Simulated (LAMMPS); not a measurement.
Lattice thermal conductivity of random alloys, CdSe (zinc blende) with a share x of Cd sites Hg, at 300 K, 100 to 103 Å from hot to cold slab.

Method: classical MD, pair style sw, file CdTeZnSeHgS0.sw (LAMMPS).

| x | conductivity |
|---|---|
| 0.25 | 0.69 ± 0.08 W/(m K) |
| 0.5 | 0.60 ± 0.07 W/(m K) |
| 0.75 | 0.52 ± 0.05 W/(m K) |

Caution: lattice part alone, classical nuclei, a finite length: a lower bound where phonon paths are long.

Caution: the random arrangement on this lattice is imposed, and need not be a phase that exists in equilibrium.

The ± values are statistical; the model's systematic error is not in them.
